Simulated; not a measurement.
Consider the following.

```
CdS
1.0
    0.00000     2.96333     2.97815
    2.96333     0.00000     2.97815
    2.96333     2.96333     0.00000
Cd S
1 1
Direct
  0.00000   0.00000   0.00000
  0.25000   0.25000   0.25000
```

No spin polarisation.

All numbers come from Kohn–Sham DFT with the PBE functional, run with PAW and 420 eV plane waves, no spin-orbit coupling. k-mesh 10×10×10 (Γ-centred); smearing 0.05 eV (Fermi–Dirac).

**Question.** Predict the electron mass and space group.

**Answer.** 
```json
{
  "electron_mass": "0.12 mₑ (at Γ)",
  "space_group": "I-4m2 (No. 119)"
}
```

The levels and masses belong to the bands next to the band gap. The cells carry an imposed strain or load. Masses are band curvatures over ±0.01 Å⁻¹ around the edge. Whether these cells are dynamically stable was not tested. The cell was made from CdS in the zinc blende structure (space group F-43m, No. 216) by this change: uniaxial strain ε_zz = +0.50 %.
